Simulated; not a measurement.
**MoTe2: axis ratio against pressure**

MoTe2 (2H layered, P6_3/mmc, 22.688 Å³/atom and stress up to 0.01 GPa in the relaxed cell, c along z) under hydrostatic pressure, with the cell free. PBEsol-D3(BJ) in a plane-wave DFT program (PAW, default set), 420 eV, 11×11×3 Γ-centred mesh, Fermi-Dirac smearing 0.05 eV; ions are relaxed, or left where forces stay under 0.02 eV/Å, within the symmetry of each cell. Against the start cell, which lies near the measured one, the relaxed cell differs by -9.1 % in volume and -4.5 % in c; the values below rest on it.

Here P stands for pressure and y for c/a.

```
pressure (GPa)    c/a
--------------  -----
-2.0            3.921
-1.0            3.897
0.0             3.882
0.3             3.878
0.7             3.874
1.5             3.867
5.0                 ?
```

Task: Using a straight line, estimate the missing y at P = 5.0 from the other rows, showing the fit.

Result: Means: P -0.083333, y 3.8865. About the means, the sum of products is -0.12005 and the sum of squares of P is 7.7883; the slope is their ratio. Least squares gives y = 3.8852 - 0.01541·P. Residuals (row less fit): 0.0050, -0.0036, -0.0032, -0.0026, -0.0004, 0.0049; standard error 0.0044 (degrees of freedom: 4). At the withheld row, y = 3.8852 - 0.01541 × 5.0 = 3.8082. The calculation gives 3.848, 0.0398 above the prediction (54.5 % of the range of y in the table). The row lies outside the fitted rows, so this is an extrapolation. From the scatter of the fitted rows alone, a prediction at this place has a standard error of 0.0094, so the miss is 4.2 times that.

A polynomial of degree 2 through the 7 other runs of the series gives 3.864 there. This level leaves no gap over 0.05 eV at pressure 5.0 GPa. Spin-orbit coupling is left out, which can shift these values for the heavy elements here. Other structures, which can take over under pressure, weren't tried. Rows are the converged runs of the series near zero and its far end, less any whose ions stayed unrelaxed beside relaxed ones; series whose fitted rows scatter by over a few per cent of the range, as at a crossing or softening among them, aren't shown in this form. Most that stay on the fit to the last digits aren't either.
